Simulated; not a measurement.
**Fermi-surface data of SnO (P4/nmm)**

```
SnO
1.0
    3.77364     0.00000     0.00000
    0.00000     3.77364     0.00000
    0.00000     0.00000     4.56132
Sn O
2 2
Direct
  0.00000   0.50000   0.25288
  0.50000   0.00000   0.74712
  0.50000   0.50000   0.00000
  0.00000   0.00000   0.00000
```

Computed with PBEsol+D3BJ with spin-orbit coupling, rigid bands (plane waves, PAW). Condition of this run: spin-orbit coupling switched on. Geometry: cell and atoms relaxed with PBEsol+d3bj.

```yaml
density of states at the Fermi level: 0.479 states/(eV·cell), both spins
bare Sommerfeld coefficient: 0.28 mJ/(mol of atoms·K²)
drude_plasma_energy: 1.58 (x), 1.58 (y), 1.21 (z) eV
root-mean-square Fermi velocity: 3.3e5 m/s
resistivity times τ: 196 (x), 196 (y), about 330 (z) ×10⁻²² Ω·m·s
```

A semimetal at this level: valence and conduction bands overlap. Real SnO is a semiconductor with a small indirect gap, so the Fermi surface is a miss of this level of theory, not a property of the material. The k-mesh is 12×12×10, which leaves the values for such small pockets rough. Rigid bands, thermally averaged at 300 K, both spins. τ is one relaxation time for all states.
